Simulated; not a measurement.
**Mg2Si: biaxial strain +2.41 %, plane normal [001], relaxed out of plane**

The reference is Mg₂Si (space group Fm-3m, No. 225; a = 6.340 Å). Axes: x, y, z lie along the cube axes.

The change: biaxial strain +2.41 %, plane normal [001], relaxed out of plane (Cartesian); in-plane vectors clamped, the third vector and the atoms free.

Method: r2SCAN, no SOC, earlier PAW set. Settings: 9×9×9 k-points, 0.05 eV Fermi–Dirac smearing.

```tsv
quantity	base	changed	shift
volume per atom	21.23 Å³	22.09 Å³	+0.854 Å³
shortest interatomic distance	274.5 pm	278.2 pm	+3.7 pm
energy relative to the base (free energy F)	0 meV/atom	+10 meV/atom	+10 meV/atom
pressure (mean of the normal stresses, compression positive)	0.00 GPa	-2.10 GPa	-2.109 GPa
band gap	0.45 eV	0.30 eV	-0.15 eV
gap character	–	indirect, Γ → M	–
smallest direct gap	2.49 eV	2.14 eV	-0.341 eV
electron mass	0.56 mₑ along k, 0.19 mₑ across (at X)	0.52 mₑ along k, 0.21 mₑ across (at X)	–
hole mass	–	0.16 mₑ out of plane, 0.33 mₑ in plane (at Γ)	–
valence-band top at Γ (three highest levels, from the VBM)	0.00, 0.00, 0.00 eV	0.00, -0.14, -0.14 eV	–
out-of-plane strain	–	-0.82 %	–
ratio −ε⊥/ε∥	–	0.34	–
mean in-plane stress (compression positive)	–	-3.2 GPa	–
```

Effective masses come from finite differences of ±0.01 Å⁻¹. Along k means along the line from Γ to the band edge. No phonon test of stability was made. Labels are those of the standard path for the cell's own space group.
